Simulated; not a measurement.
# How far PBE and PBEsol part for Nb3Sn, pressure 0.7 GPa

Start from Nb$_{3}$Sn in the A15 (Cr3Si type) structure (space group Pm-3n, No. 223; a = 5.319 Å).

(Cell as relaxed with PBE.)

Levels (PAW): PBE (420 eV, without spin-orbit coupling); PBEsol (420 eV, scalar-relativistic without spin-orbit coupling).

Each level relaxes its own structure.

| base | PBE | PBEsol |
|---|---|---|
| volume per atom | 18.81 Å³ | 18.18 Å³ |
| lattice parameter a | 5.319 Å | 5.259 Å |
| band gap | zero | zero |

Modification: cell and atoms relaxed at a pressure of 0.7 GPa.

```
quantity                           PBE  PBEsol
-----------------------------  -------  ------
shortest interatomic distance  2.656 Å     ___
band gap                          zero     ___
```

Problem. Given the PBE results, estimate those of PBEsol.

Solution. 
- shortest interatomic distance, PBEsol: 2.626 Å
- band gap, PBEsol: zero

PBE's shortest interatomic distance lies 0.030 Å above PBEsol's (1.1 %); the two agree on the band gap. Neither level is exact; PBEsol is the comparison here, not a measurement.

Load acts through the strain it causes; cell and atoms are relaxed under it. Whether these cells are dynamically stable was not tested. The final runs are not spin-polarised.
